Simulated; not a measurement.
Start from YN in the rock salt structure (space group Fm-3m, No. 225; a = 4.8957 Å). Axes: x, y, z lie along the cube axes.

Computed with r2SCAN/PAW, scalar-relativistic without spin-orbit coupling.

For the base:

```
Item        Value
--------  -------
Band gap  0.58 eV
```

Now apply this change: a pure shear with ε_xy = ε_yx = 0.0057; the atoms relax in the strained cell.

Question: Predict the new band gap.

Answer: The band gap drops by 0.03 eV to 0.55 eV.

Whether these cells are dynamically stable was not tested.
